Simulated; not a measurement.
We look at the formation energy of Cu3N (Pm-3m) from the elements. Reaction: 3 Cu (fcc) + 1/2 N2 (gas) → Cu3N (Pm-3m). A negative value means that the right-hand side lies lower. The value is per atom of the solid.

Cu3N (Pm-3m), 4 atoms in the cell; spin state with PBE: run without spin, k-point mesh 12×12×12 on the run's own vectors.
```
CELL_PARAMETERS angstrom
      3.82637     0.00000     0.00000
      0.00000     3.82637     0.00000
      0.00000     0.00000     3.82637
ATOMIC_POSITIONS crystal
  Cu 0.00000 0.00000 0.50000
  Cu 0.50000 0.00000 0.00000
  Cu 0.00000 0.50000 0.00000
  N  0.00000 0.00000 0.00000
```

Cu (fcc, Fm-3m), 1 atom in the cell; spin state with PBE: run without spin, k-point mesh 28×28×28 on the run's own vectors. Conventional cell: a = b = c = 3.630 Å, α = β = γ = 90.00°.

An isolated N2 molecule (singlet) in a box of 11 × 11 × 13 Å.

All numbers come from an electronic-structure code, plane waves with PAW, the program's default PAW set, cutoff 420 eV. The structures are at rest with PBE; other levels are single points on them. HSE06 runs on coarser k-point meshes, mended by the PBE difference between the two meshes. Some cells are metallic or hold partly filled levels, where a hybrid on a coarse mesh is less sure. Neutral cells; Fermi-Dirac smearing of at most 0.10 eV in the solids, energies taken to zero width. The lattices are those relaxed with PBE, so at other levels the solids can be strained. A dispersion term (D3(BJ), or D4 for r2SCAN) was computed beside these levels and is taken off wherever the name lacks it. No zero-point or thermal terms. The d electrons get no Hubbard U. The state moves with the level: Cu3N (Pm-3m) is free of partly filled levels with HSE06 but metallic or partly filled with PBE.

Problem. What value does HSE06 give?

Solution. 0.19 eV/atom, for 3 Cu (fcc) + 1/2 N2 (gas) → Cu3N (Pm-3m).
